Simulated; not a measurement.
A 16-atom cell of (B,Al)N started in the wurtzite structure, site fractions B 0.500, Al 0.500, short-range order -0.17 in the first shell of the mixed sites (0 is random, a negative value favours unlike neighbours), space group P1 at the end. The mixed sublattice has 8 sites.

The mixing enthalpy is taken against the end members in the wurtzite type (which need not be the stable form of BN), relaxed in the same cell and mesh.

Levels used, each named beside its values: PBE (plane waves to 420 eV, PAW); HSE06 (plane waves to 420 eV, PAW). Geometries and values that name no level are of the first. No spin–orbit coupling; PBE gaps are too small against experiment. Its k-point mesh 3×4×4, Fermi–Dirac width 0.01 eV. HSE06 ran on meshes of its own (2×3×3); its edges and gaps are taken over the mesh and over extra points off it, mostly where PBE has its edges.

| cell | energy at zero smearing (eV) |
|---|---|
| BN | -4337.926 |
| AlN | -7394.030 |
| AlBN2 | -5861.890 |

Q: Work out the mixing enthalpy per mixed site and the interaction parameter Ω of a regular solution.

A: With x = 4/8 of the second end member, ΔH = [-5861.890 − 4/8 × (-4337.926) − 4/8 × (-7394.030)] / 8 = 511 meV against the separate end members. Ω = ΔH / x(1 − x) = 2044 meV.
